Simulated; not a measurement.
An input for rock-salt LuAs (0 0 1) on germanium (0 0 1) (film strained to the substrate, faces as cut):

Input:
```yaml
crystal:
  lattice:
    - [4.071458711, 0.000783522, 0.109790685]
    - [0.000495304, 4.072672124, -0.048099973]
    - [-0.577148287, 0.336315931, 29.041783368]
  atoms:
    - { symbol: Ge, position: [0.122989433, 0.912593375, 0.088083361] }
    - { symbol: Ge, position: [0.630003087, 0.74748666, 0.041905209] }
    - { symbol: Ge, position: [0.609956842, 0.395348848, 0.188584944] }
    - { symbol: Ge, position: [0.113432112, 0.411816102, 0.138835733] }
    - { symbol: Ge, position: [0.105437239, 0.897764499, 0.287914588] }
    - { symbol: Ge, position: [0.60845958, 0.89618138, 0.238267606] }
    - { symbol: Ge, position: [0.599010235, 0.396355989, 0.387239635] }
    - { symbol: Ge, position: [0.102001109, 0.397823452, 0.33759338] }
    - { symbol: Ge, position: [0.09427917, 0.911586011, 0.486689138] }
    - { symbol: Ge, position: [0.597685344, 0.895687175, 0.436923213] }
    - { symbol: Ge, position: [0.577798589, 0.247435704, 0.583621637] }
    - { symbol: Ge, position: [0.084804644, 0.412346465, 0.537427957] }
    - { symbol: As, position: [0.859113856, 0.966093724, 0.764264482] }
    - { symbol: As, position: [0.339235209, 0.482586637, 0.664210283] }
    - { symbol: As, position: [0.870185323, 0.982479847, 0.961303929] }
    - { symbol: As, position: [0.351002048, 0.466317882, 0.861192413] }
    - { symbol: Lu, position: [0.362472268, 0.464431794, 0.763730813] }
    - { symbol: Lu, position: [0.836167744, 0.970921521, 0.668557026] }
    - { symbol: Lu, position: [0.373204457, 0.470864926, 0.956888329] }
    - { symbol: Lu, position: [0.847746112, 0.964719208, 0.861720725] }
basis:
  ecutwfc: 500
  ecutrho_ratio: 4
  xc_grid: 4
kpoints:
  mp_grid: { grid: [8, 8, 1] }
hamiltonian:
  xc: r2scan
  dispersion: none
  pseudopotentials: { kind: paw }
scf:
  n_extra_bands: 43
  occupations: { method: fermi_dirac, width: 0.05 }
  convergence: { dr2_threshold: 0.000000001 }
output:
  eigenvalues: true
```

All values below come from r2SCAN (plane waves to 500 eV, PAW). Scalar-relativistic, without spin–orbit coupling; the runs are not spin-polarised. Its k-point mesh 8×8×1, Fermi–Dirac width 0.05 eV.

**Question.** What does the end of the output print (band table and long remarks left out, numbers rounded to eight decimals)?

**Answer.** 
```
SCF converged after 13 iterations
Free energy (F): -130078.675832 eV
Harris-Foulkes:  -130078.675832 eV  (|F-HF|=1.89e-10)
Internal energy: -130078.652761 eV  (E = F + TS)
E sigma→0 (E₀):  -130078.664296 eV
Entropy (-TS):   -0.023071 eV (-1.154 meV/atom)
Fermi energy:    9.585991 eV
--- Per-component energies (eV) ---
  E_band       = -3136.614544
  E_kinetic    = 3411.720977
  E_local      = -89332.734219  (includes V_loc(G=0)·N_el)
  E_nonlocal   = 4627.001780
  E_hartree    = 40952.441721
  E_xc         = -1983.633630
  E_vxc        = -2318.697725  (∫ρ·V_xc dr)
  E_paw        = -61323.522287  (= ΣΔE_a)
  E_vpaw       = -1555.155757  (= ΣTr[D̂ρ^β])
  E_aug_tail   = 0.000219  (compensation charges beyond the density's cutoff)
  E_vtau       = 126.366281  (kinetic-family band-sum trace: ∫τ·v_τ [+ j·A + Jᵃ·Aᵃ] dr)
  E_ewald      = -26413.778595
  E_core_change = -16.148728  (= ΣΔE_core)
  E_smearing   = -0.023071  (= −TS)
  E_closure    = 0.000000  (closes the sum)
  Σ components = -130078.675832   (vs F -130078.675832, Δ=0.00e0)
```

Cost: about 13 core-minutes (a rough figure).
